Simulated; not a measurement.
# MoSi2, pressure series

The reference is MoSi2 (space group I4/mmm, No. 139).

```
MoSi2
1.0
   -1.60086     1.60086     3.90929
    1.60086    -1.60086     3.90929
    1.60086     1.60086    -3.90929
Mo Si
1 2
Direct
  0.00000   0.00000   0.00000
  0.33530   0.33530   0.00000
  0.66470   0.66470   0.00000
```

Cell and atoms are relaxed at each pressure.

Computed with r2SCAN, no spin-orbit coupling.

Notes on the quantities. enthalpy: H = E + PV relative to the base's energy.

```
case              c/a ratio       enthalpy  shortest interatomic distance
----------------  ---------  -------------  -----------------------------
base                  2.442              –                        2.575 Å
pressure −2 GPa       2.440  -0.17 eV/atom                        2.580 Å
pressure −1 GPa       2.441  -0.08 eV/atom                        2.578 Å
pressure 3 GPa        2.445  +0.25 eV/atom                        2.569 Å
pressure 7 GPa        2.448  +0.57 eV/atom                        2.561 Å
pressure 15 GPa       2.454  +1.21 eV/atom                        2.547 Å
pressure 30 GPa       2.465  +2.36 eV/atom                        2.516 Å
pressure 50 GPa       2.477  +3.82 eV/atom                        2.470 Å
pressure 75 GPa       2.491  +5.54 eV/atom                        2.420 Å
pressure 100 GPa      2.502  +7.18 eV/atom                        2.379 Å
```

MoSi2 has no band gap here, already at zero pressure; the 14 × 14 × 14 k-mesh was chosen as for an insulator and is coarse for a metal. Load acts through the strain it causes; cell and atoms are relaxed under it. Stability against distortions was not tested. Competing high-pressure phases were not computed. The final runs are not spin-polarised.
